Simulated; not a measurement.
A set of cells, compared by their band gap.

Cell A: GaN (wurtzite, P6₃mc), 4 atoms in the cell, k-point mesh 12×12×8 on the run's own vectors.
```
CELL_PARAMETERS angstrom
      3.21864     0.00000     0.00000
     -1.60932     2.78742     0.00000
      0.00000     0.00000     5.24349
ATOMIC_POSITIONS crystal
  Ga 0.66667 0.33333 0.49912
  Ga 0.33333 0.66667 0.99912
  N  0.66667 0.33333 0.87588
  N  0.33333 0.66667 0.37588
```

Cell B: GaN (Pm-3n), 12 atoms in the cell; this is a structure built by hand that this text hasn't matched to a measured one, k-point mesh 6×6×6 on the run's own vectors.
```yaml
crystal:
  lattice:
    - [5.57213, 0.00000, 0.00000]
    - [0.00000, 5.57213, 0.00000]
    - [0.00000, 0.00000, 5.57213]
  atoms:
    - { symbol: Ga, position: [0.25000, 0.00000, 0.50000] }
    - { symbol: Ga, position: [0.75000, 0.00000, 0.50000] }
    - { symbol: Ga, position: [0.50000, 0.25000, 0.00000] }
    - { symbol: Ga, position: [0.50000, 0.75000, 0.00000] }
    - { symbol: Ga, position: [0.00000, 0.50000, 0.25000] }
    - { symbol: Ga, position: [0.00000, 0.50000, 0.75000] }
    - { symbol: N, position: [0.25000, 0.50000, 0.00000] }
    - { symbol: N, position: [0.75000, 0.50000, 0.00000] }
    - { symbol: N, position: [0.00000, 0.25000, 0.50000] }
    - { symbol: N, position: [0.00000, 0.75000, 0.50000] }
    - { symbol: N, position: [0.50000, 0.00000, 0.25000] }
    - { symbol: N, position: [0.50000, 0.00000, 0.75000] }
```

Computed with an electronic-structure code (plane waves, PAW), its PAW set soft_1, cutoff 420 eV, 500 eV for r2SCAN. The structures are at rest with PBE; other levels are single points on them. HSE06 runs on coarser k-point meshes, which give the PBE gaps of the finer ones within 0.03 eV. Neutral cells; Fermi-Dirac smearing of at most 0.05 eV in the solids, energies taken to zero width. The lattices are those relaxed with PBE, so at other levels the solids can be strained, which adds to the spread. No structure search was made; lower ones may exist. The runs are scalar-relativistic, without spin-orbit coupling. A dispersion term ran beside these levels; it doesn't touch the electrons. Gaps are highest filled to lowest empty Kohn-Sham level on the run's k-point mesh, states of defects and surfaces included; edges off the mesh make the true gap smaller, and under 0.08 eV counts as none.

Q: What does r2SCAN give for the band gap of each cell (eV)?

A: 
| system | r2SCAN |
|---|---|
| A | 2.12 (direct) |
| B | 1.74 (direct) |

With r2SCAN the value of A exceeds that of B by 0.38 eV.

Q: How do the other levels compare?

A: 
```tsv
cell	PBE	HSE06
A	1.71 (direct)	2.94
B	1.50 (direct)	2.65
```

With PBE the value of A exceeds that of B by 0.21 eV. With HSE06 the value of A exceeds that of B by 0.29 eV.

The program is a quantum-chemistry and plane-wave code.
